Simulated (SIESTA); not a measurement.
A working SIESTA input for S₂KNi₂ (P1, 5 atoms in the cell) (DFT, LDA PW92, numerical atomic orbitals DZP, PseudoDojo LDA standard norm-conserving potentials (rewritten from UPF to PSML)):

```
# files in the folder: S.psml K.psml Ni.psml (PseudoDojo LDA standard)
SystemName  K(NiS)2
SystemLabel K(NiS)2

NumberOfAtoms                5
NumberOfSpecies              3
%block ChemicalSpeciesLabel
  1 16 S
  2 19 K
  3 28 Ni
%endblock ChemicalSpeciesLabel
LatticeConstant              6.952097 Ang
%block LatticeVectors
    -0.272651547    0.272651547    0.922671246
     0.272651547   -0.272651547    0.922671246
     0.272651547    0.272651547   -0.922671246
%endblock LatticeVectors
AtomicCoordinatesFormat      Fractional
%block AtomicCoordinatesAndAtomicSpecies
     0.360740000    0.355834000   -0.000615000  1
     0.640050000    0.634766000   -0.002359000  1
    -0.011692000   -0.000940000   -0.012297000  2
     0.753358000    0.251271000    0.502295000  3
     0.257543000    0.759070000    0.512976000  3
%endblock AtomicCoordinatesAndAtomicSpecies

XC.functional                LDA
XC.authors                   PW92
PAO.BasisSize                DZP
PAO.EnergyShift              0.01 Ry
MeshCutoff                   350 Ry
%block kgrid.MonkhorstPack
    4   0   0  0.5
    0   4   0  0.5
    0   0   5  0.5
%endblock kgrid.MonkhorstPack
OccupationFunction           FD
ElectronicTemperature        0.1 eV
Spin                         polarized
%block DM.InitSpin
  1 +0.00
  2 +0.00
  3 +0.00
  4 +2.00
  5 +2.00
%endblock DM.InitSpin

MaxSCFIterations             150
SCF.Mixer.Method             Pulay
SCF.Mixer.Weight             0.1
SCF.Mixer.History            8
SCF.DM.Tolerance             1.0E-05
Diag.ParallelOverK           true
WriteForces                  true
Charge.Mulliken              end
```

The run converged in 22 iterations: free energy E − TS -10539.4044 eV; Fermi level (on the code's own zero) -4.20 eV; pressure -12.87 GPa; largest force (vector length) 2.163 eV/Å; size of the cell's spin moment 1.91 μB; site moments (μB, in the program's spheres or projections) S 0.18, S 0.19, K 0.02, Ni 0.76, Ni 0.76. Each of these slips is then made, one at a time:

(1)
```diff
-PAO.BasisSize                DZP
+PAO.BasisSize                6-31G
```

(2)
```diff
-%block kgrid.MonkhorstPack
-    4   0   0  0.5
-    0   4   0  0.5
-    0   0   5  0.5
-%endblock kgrid.MonkhorstPack
```

(3)
```diff
-Spin                         polarized
-%block DM.InitSpin
-  1 +0.00
-  2 +0.00
-  3 +0.00
-  4 +2.00
-  5 +2.00
-%endblock DM.InitSpin
```

Question: Predict the outcome of each change.

Answer: 
(1) A value that the program does not know. The program stopped before any SCF iteration.

(2) A single k-point for a small cell. The run converged in 22 iterations without an error; against the sound input the free energy rises by 1.52 eV/atom, the pressure goes from -12.87 to 1.37 GPa, the largest force goes from 2.163 to 1.754 eV/Å and the size of the net moment goes from 0.38 to 0.49 μB/atom.

(3) No spin polarisation for a cell with magnetic atoms. The run converged in 13 iterations without an error; against the sound input the free energy goes up by 6.9 meV/atom, the pressure goes from -12.87 to -13.67 GPa, the largest force goes from 2.163 to 2.362 eV/Å and the net moment of 0.38 μB/atom is absent without spin.

The starting cell comes from a database of published, mostly measured structures (it also holds non-ambient and calculated ones), without a prior relaxation at this level. Its atoms were displaced at random from the sites of space group no. 139. The magnetic order is the one reached from the typed start; others were not searched systematically. Values carry the incompleteness of an atom-centred basis. In the base run, with a pressure of about -13 GPa the cell is away from its equilibrium volume at this level. In the base run, forces exceed 1 eV/Å. Without a gap this mesh is coarse (it stands for a supercell whose shortest vector is 18 Å).

Left out of this page: 3 runs of the series outside the window shown, repeating another row's setting, or not comparable.
